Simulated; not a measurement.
A run: HfO2 with a change (x(Zr) = 0.25, 12 atoms, Pm-3m); PBE (PAW; 420 eV plane waves; scalar-relativistic without spin-orbit coupling).

Input:

Input:
```yaml
crystal:
  lattice:
    - [5.1021755614, 0, 0]
    - [0, 5.1021755614, 0]
    - [0, 0, 5.1021755614]
  atoms:
    - { symbol: Zr, position: [0, 0, 0] }
    - { symbol: Hf, position: [0.5, 0, 0.5] }
    - { symbol: Hf, position: [0, 0.5, 0.5] }
    - { symbol: Hf, position: [0.5, 0.5, 0] }
    - { symbol: O, position: [0.2505278332, 0.2505278332, 0.2505278332] }
    - { symbol: O, position: [0.7494721668, 0.2505278332, 0.7494721668] }
    - { symbol: O, position: [0.2505278332, 0.7494721668, 0.7494721668] }
    - { symbol: O, position: [0.7494721668, 0.7494721668, 0.2505278332] }
    - { symbol: O, position: [0.7494721668, 0.7494721668, 0.7494721668] }
    - { symbol: O, position: [0.2505278332, 0.7494721668, 0.2505278332] }
    - { symbol: O, position: [0.7494721668, 0.2505278332, 0.2505278332] }
    - { symbol: O, position: [0.2505278332, 0.2505278332, 0.7494721668] }
basis: { ecutwfc: 420, ecutrho_ratio: 4, xc_grid: 2, fft_grid_basis: typed }
kpoints: { mp_grid: { grid: [7, 7, 7] } }
hamiltonian:
  xc: pbe
  dispersion: none
  pseudopotentials: { kind: paw }
scf: { occupations: { method: fermi_dirac, width: 0.05 }, convergence: { dr2_threshold: 0.0000000012 } }
output: { forces: true, stress: true }
checkpoint: { write: state.ck, write_every: 1000 }
```

Output (explanatory and most iteration lines left out):

```
Pseudopotential: Zr, paw, valence charge 12
Pseudopotential: Hf, paw, valence charge 26
Pseudopotential: O, paw, valence charge 6
Crystal: 12 atoms, lattice volume = 132.821 Å³
Basis set: ecut = 420 eV, 2553 PW (Γ), exchange–correlation on 72×72×72 points (8 copies of the dense FFT grid, shifted against one another)
Bands: 81, of which v1, the nominal top of the filled ones, is band 69 counted from 1 (68 counted from 0)
Symmetry: 48 space group operations
Space group: Pm-3m (ITA 221), of the structure as read, at distance tolerance 5.1e-5 Å
k-points: 20 of 343
Functional: x = pbe(κ = 0.804, μ = 0.2195149727645171), c = pbe(β = 0.06672455060314922)
SCF iter   1: F=—  HF=-55908.045543 eV  |F-HF|=—  |Δ(HF+E_count)|=         —  Δρ=2.31e-3  dr2=4.81e-3  ethr=1.77e-3  ⟨swp⟩=4.7  Hψ=5124  notcnv=0  defer=1
SCF iter   2: F=—  HF=-55908.046417 eV  |F-HF|=—  |Δ(HF+E_count)|=   8.74e-4  Δρ=1.02e-3  dr2=6.57e-4  ethr=3.48e-6  ⟨swp⟩=2.0  Hψ=3106  notcnv=0  defer=5
SCF 1 converged in 9 iterations: F = -55908.046628 eV  dr2 = 5.50e-11
SCF converged after 9 iterations
Free energy (F): -55908.046628 eV
Internal energy: -55908.046628 eV  (E = F + TS)
E sigma→0 (E₀):  -55908.046628 eV
Fermi energy:    16.509577 eV
--- Forces (eV/Å), atoms counted from 1 ---
  atom   1  Zr    -0.00000000    -0.00000000    -0.00000000
  atom   2  Hf     0.00000000    -0.00000000     0.00000000
  atom   3  Hf     0.00000000    -0.00000000     0.00000000
  atom   4  Hf     0.00000000    -0.00000000     0.00000000
  atom   5  O     -0.00014174    -0.00014174    -0.00014174
  atom   6  O      0.00014174    -0.00014174     0.00014174
  atom   7  O     -0.00014174     0.00014174     0.00014174
  atom   8  O      0.00014174     0.00014174    -0.00014174
  atom   9  O      0.00014174     0.00014174     0.00014174
  atom  10  O     -0.00014174     0.00014174    -0.00014174
  atom  11  O      0.00014174    -0.00014174    -0.00014174
  atom  12  O     -0.00014174    -0.00014174     0.00014174
--- Stress (GPa, compression-positive) ---
       -0.001904       0.000000       0.000000
        0.000000      -0.001904       0.000000
        0.000000       0.000000      -0.001904
  P = ⅓ Tr σ = -0.0019 GPa (-0.019 kbar)
```

Each cell is one ordered arrangement of few atoms, which overstates ordering effects compared with a random alloy. Spin-orbit coupling, missing from the scalar runs, can matter with Hf. Stability against distortions was not tested. The cell was made from HfO2 by this change: x(Zr) = 0.25, 12 atoms, Pm-3m.
